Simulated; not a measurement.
Base system: CdTe in the zinc blende structure (space group F-43m, No. 216; a = 6.618 Å).

(Cell as relaxed with PBE.)

Levels (PAW): PBE (420 eV, no SOC); r2SCAN (500 eV, without spin-orbit coupling).

Each level relaxes its own structure.

```json
[
 {"base": "volume per atom", "PBE": "36.23 Å³", "r2SCAN": "35.25 Å³"},
 {"base": "lattice parameter a", "PBE": "661.8 pm", "r2SCAN": "655.8 pm"},
 {"base": "band gap", "PBE": "0.59 eV", "r2SCAN": "1.17 eV"}
]
```

One thing is altered: a fraction x = 0.667 of the Cd sites is given to Zn, ordered in a cell of 6 atoms (starting symmetry I-4m2) and fully relaxed.

| quantity | PBE | r2SCAN |
|---|---|---|
| shift of the gap caused by the change | +0.24 eV | ? |
| valence-band top at Γ (three highest levels, from the VBM) | 0.00, 0.00, -0.09 eV | ? |
| electron mass | 0.071 mₑ along c, 0.066 mₑ across (at Γ) | ? |
| band gap | 0.82 eV | ? |

Q: Predict the r2SCAN column.

A: 
- shift of the gap caused by the change, r2SCAN: +0.31 eV
- valence-band top at Γ (three highest levels, from the VBM), r2SCAN: 0.00, 0.00, -0.10 eV
- electron mass, r2SCAN: 0.11 mₑ along c, 0.10 mₑ across (at Γ)
- band gap, r2SCAN: 1.47 eV

PBE's shift of the gap caused by the change lies 0.07 eV below r2SCAN's; PBE's band gap lies 0.65 eV below r2SCAN's. Neither level is exact; r2SCAN is the comparison here, not a measurement.

These are small ordered cells, not random alloys; other orderings at the same x differ. Spin-orbit coupling, missing from the scalar runs, can matter with Te. Effective masses come from finite differences of ±0.01 Å⁻¹. Stability against distortions was not tested.
